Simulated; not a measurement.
The structure below was relaxed with r2SCAN (PAW; 500 eV plane waves; scalar-relativistic without spin-orbit coupling).

```yaml
crystal:
  lattice:
    - [6.65614, 0.00000, 0.00000]
    - [0.00000, 6.65614, 0.00000]
    - [0.00000, 0.00000, 4.19792]
  atoms:
    - { symbol: Pb, position: [0.00000, 0.00000, 0.00000] }
    - { symbol: Pb, position: [0.50000, 0.50000, 0.50000] }
    - { symbol: Se, position: [0.30387, 0.30387, 0.00000] }
    - { symbol: Se, position: [0.80387, 0.19613, 0.50000] }
    - { symbol: Se, position: [0.19613, 0.80387, 0.50000] }
    - { symbol: Se, position: [0.69613, 0.69613, 0.00000] }
```

Question: Find the space group and the Wyckoff positions.

Answer: Space group P4₂/mnm (No. 136); a = 6.656 Å, b = 6.656 Å, c = 4.198 Å, α = 90.00°, β = 90.00°, γ = 90.00°

```tsv
atom	site	symmetry	x	y	z
Pb	2a	m.mm	0.0000	0.0000	0.0000
Se	4f	m.2m	0.3039	0.3039	0.0000
```

Question: Describe the coordination.

Answer: The crystal has 6 atoms in its conventional cell. Cell: a = b = 6.656 Å, c = 4.198 Å, α = β = γ = 90.00°. Pb is surrounded by 6 Se at 2.795–2.860 Å (octahedral). Se is coordinated by 3 Pb at 2.795–2.860 Å. (Neighbours: up to the widest gap in distance over summed covalent radii, below 1.35, at either atom; cation-cation and far metal-metal contacts left out.)

A substituted structure can be a hypothetical phase: it was relaxed in the symmetry of its start and not tested for stability.
